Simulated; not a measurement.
# PbS under a change: Pd on a Pb site, symmetric start (arrangement A)

The reference is a 16-atom supercell of PbS in the rock salt structure (space group Fm-3m, No. 225; a = 5.9745 Å) at its relaxed geometry.

One thing is altered: one Pb atom is replaced by Pd, atoms relaxed at fixed cell.

All numbers come from r2SCAN (plane waves to 500 eV, PAW, scalar-relativistic without spin-orbit coupling). Γ-centred 4×4×4 mesh, Fermi–Dirac width 0.01 eV.

| quantity | base | changed | shift |
|---|---|---|---|
| pressure | 0.0 GPa | -3.0 GPa | -3.0 GPa |
| energy gained by relaxation | – | 0.24 eV | – |
| largest displacement of a host atom from its site in the perfect cell | – | 0.16 Å | – |
| mean distance from the defect site to its nearest host atoms | 2.99 Å | 2.83 Å | -0.16 Å |

Other magnetic orders, which the real material may have, were not ruled out. In so small a cell the defect repeats every few ångströms: this is an ordered compound, not a dilute defect. The mesh was chosen for an insulator and is coarse for the gapless case. The defect started on the symmetric site and kept its symmetry, so it may sit on a saddle. The defect cell is spin-polarised and ends with 1.9 μB.

The program is a first-principles code.
